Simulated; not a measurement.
Start of a relaxation of BP 8H (hchhhhhc) (a stacking that need not occur in nature):

```yaml
crystal:
  lattice:
    - [3.21624, 0.00000, 0.00000]
    - [-1.60812, 2.78535, 0.00000]
    - [0.00000, 0.00000, 21.00842]
  atoms:
    - { symbol: B, position: [0.00000, 0.00000, 0.00000] }
    - { symbol: P, position: [0.00000, 0.00000, 0.09375] }
    - { symbol: B, position: [0.66667, 0.33333, 0.12500] }
    - { symbol: P, position: [0.66667, 0.33333, 0.21875] }
    - { symbol: B, position: [0.33333, 0.66667, 0.25000] }
    - { symbol: P, position: [0.33333, 0.66667, 0.34375] }
    - { symbol: B, position: [0.66667, 0.33333, 0.37500] }
    - { symbol: P, position: [0.66667, 0.33333, 0.46875] }
    - { symbol: B, position: [0.33333, 0.66667, 0.50000] }
    - { symbol: P, position: [0.33333, 0.66667, 0.59375] }
    - { symbol: B, position: [0.66667, 0.33333, 0.62500] }
    - { symbol: P, position: [0.66667, 0.33333, 0.71875] }
    - { symbol: B, position: [0.33333, 0.66667, 0.75000] }
    - { symbol: P, position: [0.33333, 0.66667, 0.84375] }
    - { symbol: B, position: [0.66667, 0.33333, 0.87500] }
    - { symbol: P, position: [0.66667, 0.33333, 0.96875] }
```

The numbers are results of PBE (plane waves to 420 eV, PAW), not measurements. No spin–orbit coupling. Its k-point mesh 9×9×2, Fermi–Dirac width 0.01 eV.

Held fixed: nothing of the cell; free forces relaxed under 0.01 eV/Å.

Question: What does it relax into, and how much energy is released?

Answer: The energy falls by 0.027 eV, and the end has space group P3m1, which the start had and the run cannot lower.

```yaml
crystal:
  lattice:
    - [3.20358, 0.00000, 0.00000]
    - [-1.60179, 2.77438, 0.00000]
    - [0.00000, 0.00000, 21.16429]
  atoms:
    - { symbol: B, position: [0.00000, 0.00000, 0.99982] }
    - { symbol: P, position: [0.00000, 0.00000, 0.09384] }
    - { symbol: B, position: [0.66667, 0.33333, 0.12517] }
    - { symbol: P, position: [0.66667, 0.33333, 0.21801] }
    - { symbol: B, position: [0.33333, 0.66667, 0.24922] }
    - { symbol: P, position: [0.33333, 0.66667, 0.34316] }
    - { symbol: B, position: [0.66667, 0.33333, 0.37464] }
    - { symbol: P, position: [0.66667, 0.33333, 0.46846] }
    - { symbol: B, position: [0.33333, 0.66667, 0.49996] }
    - { symbol: P, position: [0.33333, 0.66667, 0.59379] }
    - { symbol: B, position: [0.66667, 0.33333, 0.62528] }
    - { symbol: P, position: [0.66667, 0.33333, 0.71912] }
    - { symbol: B, position: [0.33333, 0.66667, 0.75057] }
    - { symbol: P, position: [0.33333, 0.66667, 0.84446] }
    - { symbol: B, position: [0.66667, 0.33333, 0.87581] }
    - { symbol: P, position: [0.66667, 0.33333, 0.96867] }
```
